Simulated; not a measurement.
## hcp Ti (0 0 1) on alpha quartz (0 0 1) (film strained to the substrate, faces as cut)

A periodic stack without vacuum, hcp Ti (0 0 1) on alpha quartz (0 0 1) (film strained to the substrate, faces as cut): substrate slab Si9O18, film Ti12, surface cells [[1, 0], [0, 1]] and [[1, 2], [-2, -1]], film strained by -1.4 and -1.4 %, faces O/O and Ti/Ti as cut (like faces can put a slab off its formula).

The start was prepared with a machine-learned potential, and the result is one local minimum, with the in-plane cell held and forces under 0.04 eV/Å; the film can end far from its bulk form.

Method: PBE (plane waves to 420 eV, PAW). No spin–orbit coupling; the runs are not spin-polarised; PBE gaps are too small against experiment. Its k-point mesh 7×7×1, Fermi–Dirac width 0.05 eV.

| Property | Result |
|---|---|
| interface area | 21.8 Å² |
| period | 25.55 Å |
| gaps between the outermost planes at the two interfaces | 0.87 and 1.04 Å |
| Si–Ti contacts across the interfaces within 1.22 times the sum of covalent radii | 8, mean 2.89 Å |
| O–Ti contacts across the interfaces within 1.22 times the sum of covalent radii | 8, mean 2.22 Å |
| hole barrier (PBE, at the middle of a substrate layer that carries a field) | 4.01 eV |
| electron barrier (PBE, at the middle of a substrate layer that carries a field) | 1.68 eV |
| slope of the mean potential energy in the substrate | -2.2 MV/cm × e |

```xyz
39
Lattice="5.0203 0.0000 -0.0952 -2.5098 4.3484 0.0766 2.2284 -1.6455 25.5023" Properties=species:S:1:pos:R:3 pbc="T T T"
Si     3.6335     2.3802     1.0563
Si     0.9771     2.3259     4.8249
Si     2.3048     0.3457     2.9534
O      0.0754     1.7401     0.4882
O      0.6069     3.6315     3.9395
O      3.3027     1.5350     2.4497
O      2.3647     2.6757     5.5922
O      1.1332     1.0240     3.8542
O     -0.8425     3.9147     1.7161
Si     3.4970     2.1986     6.6508
Si     1.1068     2.3582    10.3772
Si     2.1498     0.0939     8.5057
O     -0.1410     1.9588     5.9376
O      0.6189     3.7457     9.6829
O      3.0635     0.7969     7.3559
O      2.5582     2.5962    11.0642
O      1.2061     1.1954     9.2416
O     -1.3321     3.3352     7.8948
Si     3.6653     2.1867    12.1833
Si     0.9083     2.2758    15.9239
Si     2.1622     0.2056    14.0084
O      0.0566     1.9003    11.5304
O      2.9007    -0.5084    15.3104
O      3.2641     0.8155    12.9721
O      2.3773     2.8705    16.6339
O      1.2348     1.4483    14.5196
O      3.7846     3.4223    13.2397
Ti     1.5140    -1.0016    17.7395
Ti     4.1130     0.3041    17.4497
Ti     1.4416     1.7212    18.2982
Ti     3.6646     1.7660    19.9409
Ti     3.1565    -0.7996    19.9258
Ti     5.6563     0.0017    20.3174
Ti     6.7848    -1.6222    22.4646
Ti     3.7592     0.1366    22.4735
Ti     1.7680     1.9158    22.1345
Ti     3.3269     1.4674    24.8179
Ti     3.3766    -1.2922    24.9247
Ti     5.8799     0.2791    24.1566
```
